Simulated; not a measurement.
**Convergence study of zone-centre phonons against the mesh for Sb (P2_1/m, 2 atoms in the cell)**

```yaml
crystal:
  lattice:
    - [3.11303, 0.00000, 0.00000]
    - [0.00000, 4.33448, 0.00000]
    - [-0.03880, 0.00000, 4.39263]
  atoms:
    - { symbol: Sb, position: [0.98861, 0.75000, 0.75883] }
    - { symbol: Sb, position: [0.01139, 0.25000, 0.24117] }
```

Method of the run: LDA (PW92), default PAW files made with PBE (plane waves).

Base settings: basis.ecutwfc = 420 eV; kpoints.mp_grid.grid = 11 8 8; hamiltonian.xc = lda; hamiltonian.pseudopotentials = {kind: paw} (the program's default PAW files); scf.occupations.method = fermi_dirac; scf.occupations.width = 0.1 eV.

In this ladder: phonons.method = dfpt.

Frequencies are those of the unrelaxed cell, without the LO-TO term of polar crystals.

Only quantities that move along the ladder and can be compared are tabulated.

Core times come from one kind of shared machine, to one figure; runs under 30 s give none.

The starting cell comes from a database of computed structures (which also holds hypothetical and non-ambient phases and stackings), without a prior relaxation at this level. It is not the rhombohedral phase that antimony takes at ambient conditions. Its lattice was rescaled by up to half a per cent.

Steps (kpoints.mp_grid.grid): 3 2 2; 4 3 3; 5 4 4; 7 5 5; 8 6 6; 10 7 7; 13 9 9; 16 11 11; 19 14 14; 24 17 17.

Q: What is the coarsest kpoints.mp_grid.grid that holds the highest zone-centre frequency within 5 cm⁻¹ of the last step, with all finer ones?

A: 13 9 9, at about 0.09 of the last step's time; the step before is off by 11 cm⁻¹.

```tsv
kpoints.mp_grid.grid	highest zone-centre frequency (cm⁻¹)	core time / last (rough)
3 2 2	71.7	–
4 3 3	71.4	–
5 4 4	99.2	–
7 5 5	65.3	–
8 6 6	46.8	0.03
10 7 7	78.5	0.05
13 9 9	70.7	0.09
16 11 11	66.8	0.2
19 14 14	69.1	0.6
24 17 17	67.1	1
```

Two neighbours can agree without being converged: 3 2 2 and 4 3 3 differ by 0.3 cm⁻¹ in the highest zone-centre frequency, yet the next step, 5 4 4, jumps to 99.2 cm⁻¹.

Keys are those of the program.
